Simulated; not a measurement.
# WN, element substitutions

Start from WN (space group P-6m2, No. 187; a = 2.843 Å, c = 2.875 Å).

Each row replaces one element on all its sites; cell and atoms are relaxed.

Level of theory: PBEsol (plane waves to 420 eV, PAW, no SOC).

```
change  lattice parameter a  c/a ratio
------  -------------------  ---------
base                2.843 Å      1.011
N → B               2.946 Å      1.018
W → Ru              2.718 Å      1.100
N → Bi              3.324 Å      1.275
```

Whether these cells are dynamically stable was not tested. As relaxed here, WB, RuN and BiW are hypothetical phases, not in the database extracts checked. The final runs are not spin-polarised. An odd electron count without spin: WB, WN, RuN and BiW. BiW changed shape or symmetry markedly on relaxing and may have left the parent's structure type. BiW has a high density of states at the Fermi level and may be magnetic at this level.

The program is a first-principles code.
